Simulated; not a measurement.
zinc blende ZnS, (001) cell, strained to ZnSe (held in plane at the lattice of ZnSe): strain +5.32 and +5.32 % in plane, -6.40 % along the normal after relaxing.

```xyz
4
Lattice="4.0540 0.0000 0.0000 0.0000 4.0540 0.0000 0.0000 0.0000 5.0953" Properties=species:S:1:pos:R:3 pbc="T T T"
Zn     0.0000     0.0000     0.0000
S      2.0270     0.0000     1.2738
Zn     2.0270     2.0270     2.5476
S      0.0000     2.0270     3.8214
```

Values marked by level come from PBE (plane waves to 420 eV, PAW); r2SCAN (plane waves to 500 eV, PAW); PBE with spin-orbit coupling (plane waves to 420 eV, PAW); HSE06 (plane waves to 420 eV, PAW); HSE06 with spin-orbit coupling (plane waves to 420 eV, PAW). Geometries and values that name no level are of the first. Values not marked SOC have no spin–orbit coupling; PBE gaps are too small against experiment. Its k-point mesh 8×8×6, Fermi–Dirac width 0.01 eV. HSE06 ran on meshes of its own (5×5×4, 4×4×3); its edges and gaps are taken over the mesh and over extra points off it, mostly where PBE has its edges.

All levels ran on one geometry.

```json
[
 {"level": "PBE", "mesh": "8×8×6", "gap (eV)": "1.61", "valence edge over the mean potential (eV)": "2.04", "conduction edge (eV)": "3.65"},
 {"level": "r2SCAN", "mesh": "8×8×6", "gap (eV)": "2.15", "valence edge over the mean potential (eV)": "1.77", "conduction edge (eV)": "3.91"},
 {"level": "HSE06", "mesh": "5×5×4", "gap (eV)": "___", "valence edge over the mean potential (eV)": "___", "conduction edge (eV)": "___"},
 {"level": "PBE+SOC", "mesh": "8×8×6", "gap (eV)": "1.60", "valence edge over the mean potential (eV)": "2.05", "conduction edge (eV)": "3.65"},
 {"level": "HSE06+SOC", "mesh": "4×4×3", "gap (eV)": "___", "valence edge over the mean potential (eV)": "___", "conduction edge (eV)": "___"}
]
```

Problem. Fill in the missing entries.

Solution. 
- HSE06, gap (eV): 2.79
- HSE06, valence edge over the mean potential (eV): 1.33
- HSE06, conduction edge (eV): 4.12
- HSE06+SOC, gap (eV): 2.79
- HSE06+SOC, valence edge over the mean potential (eV): 1.34
- HSE06+SOC, conduction edge (eV): 4.13
